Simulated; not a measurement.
The parent structure is KNbO$_{3}$ (space group P4mm, No. 99; a = 3.9695 Å, c = 4.0668 Å).

One thing is altered: a hydrostatic pressure of 0.7 GPa.

Levels (PAW): PBEsol (420 eV, no spin-orbit coupling); r2SCAN (500 eV, no SOC); HSE06 (420 eV, no SOC).

One geometry, relaxed with PBEsol, under each level:

```csv
level,band gap,lowest conduction level above the VBM at special points,pressure
PBEsol,1.57 eV,Γ 1.57 eV; Z 1.68 eV; X 2.28 eV; R 4.30 eV,7.0 kbar
r2SCAN,2.02 eV,Γ 2.02 eV; Z 2.12 eV; X 2.70 eV; R 4.68 eV,21.7 kbar
HSE06,(withheld),(withheld),–
```

Give the withheld HSE06 results.


- HSE06, band gap: 2.91 eV
- HSE06, lowest conduction level above the VBM at special points: Γ 2.91 eV; Z 3.02 eV; X 3.62 eV

Single points use the geometry relaxed with PBEsol. Their cutoffs differ, which shifts pressures a little. The hybrid gap comes from the SCF mesh plus the semilocal run's edge points and a few special points and is an upper bound. Load acts through the strain it causes; cell and atoms are relaxed under it. No phonon test of stability was made. This is not the structure that KNbO3 has at room temperature and ambient pressure.
